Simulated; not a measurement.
How the band gap of cubic perovskite PbTiO3 (cubic high-temperature phase) moves with the method

No measured value is used here.

```
level (code)         value (eV)  cell (Å³/atom)
-------------------  ----------  --------------
BLYP              1.69           12.14
r²SCAN+SOC  (withheld)           12.18
r²SCAN0           3.70           12.14
```

### Question
What belongs in the gaps?

### Answer

- r²SCAN+SOC, value (eV): 1.88

Computed values are for a static lattice. Levels without +SOC have no spin–orbit coupling; where heavier elements are present it shifts gaps, mostly down, and can invert bands.  r²SCAN+SOC: the relaxation could not lower the start's symmetry, so the cell can be a saddle point above a distorted one. Values are at a fixed cell, not relaxed at this level and not confirmed as the measured one; r²SCAN+SOC at the level's own relaxed cell. Cutoffs and k meshes differ between the levels. The program's density-functional and Hartree–Fock values are scalar-relativistic unless marked +SOC, with PAW data made under PBE.
